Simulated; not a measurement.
```xyz
16
Lattice="3.5913 0.0000 0.0000 -1.7957 3.1102 0.0000 0.0000 0.0000 45.8600" Properties=species:S:1:pos:R:3 pbc="T T T"
S      1.7957     1.0367     9.0725
Ga     0.0000     2.0735    10.1648
Ga     0.0000     2.0735    12.6139
S      1.7957     1.0367    13.7015
S      0.0000     0.0000    16.7733
Ga     1.7957     1.0367    17.8609
Ga     1.7957     1.0367    20.3087
S      0.0000     0.0000    21.3957
S      0.0000     2.0735    24.4640
Ga    -1.7957     3.1102    25.5516
Ga    -1.7957     3.1102    27.9994
S      0.0000     2.0735    29.0864
S      1.7957     1.0367    32.1582
Ga     0.0000     2.0735    33.2463
Ga     0.0000     2.0735    35.6953
S      1.7957     1.0367    36.7876
```

Level of theory: PBE+D3(BJ) (plane waves to 420 eV, PAW). No spin–orbit coupling; PBE gaps are too small against experiment. Its k-point mesh 9×9×1, Fermi–Dirac width 0.01 eV. A dipole correction is on.

Task: Name the layers and their stacking, and give its gap.

Result: 4 layers of GaS, started at parallel, shifted by (1/3,2/3) (facing atoms over hollows or bridges).
* **step of the vacuum level across the stack (top less bottom)**: -0.04 eV
* **PBE gap over the mesh and listed points off it**: 1.75 eV, indirect (lowest direct gap 1.84 eV)
* **valence and conduction edges under the vacuum level of the lower face**: 5.72 and 3.97 eV
